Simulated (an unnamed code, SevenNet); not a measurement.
## Antifluorite Na2Te, enthalpy of formation

Reference value: -1.156 ± 0.09 eV/atom (measured, 298 K, copied from a table, unchecked, no zero-point or thermal correction; as tabulated in Wang et al. (2021), doi:10.1038/s41598-021-94550-5).

```tsv
level (code)	value (eV/atom)	difference (eV/atom)
SevenNet-0 (SevenNet)	-0.953	+0.203
LDA (unnamed code)	-0.928	+0.228
PBE (unnamed code)	-0.939	+0.217
PBEsol (unnamed code)	-0.903	+0.253
r²SCAN (unnamed code)	-1.128	+0.028
HSE06 (unnamed code)	-1.063	+0.093
PBE0 (unnamed code)	-1.081	+0.075
```

Nearest, and too close to rank with a margin of 0.087 eV/atom (twice that across the reference) picked here for doubts on the reference and the settings, and for temperature and zero-point motion: r²SCAN (+0.028 eV/atom), PBE0 (+0.075 eV/atom), HSE06 (+0.093 eV/atom). Farthest off: LDA (+0.228 eV/atom), PBEsol (+0.253 eV/atom). Within 0.3 eV/atom: SevenNet-0, LDA, PBE, PBEsol, r²SCAN, HSE06, PBE0. The lowest first-principles rung that does so: DFT without exact exchange (LDA, PBE, PBEsol, r²SCAN).

The measured value isn't corrected to a static lattice, so vibrations enter the comparison.  Density-functional levels without +SOC have no spin–orbit coupling, which shifts binding energies of heavy elements. r²SCAN and HSE06: trigonal Te, which serves as reference, relaxed to a cell well above its measured volume. Each level is taken at its own relaxed cell. Cutoffs and k meshes differ between the levels. The unnamed code's density-functional and Hartree–Fock values are scalar-relativistic unless marked +SOC, with PAW data made under PBE.

Machine-learned potentials (SevenNet-0) are trained on DFT data, which may include these solids.

Differences are worked out from the printed values.

The unnamed code is an electronic-structure program.
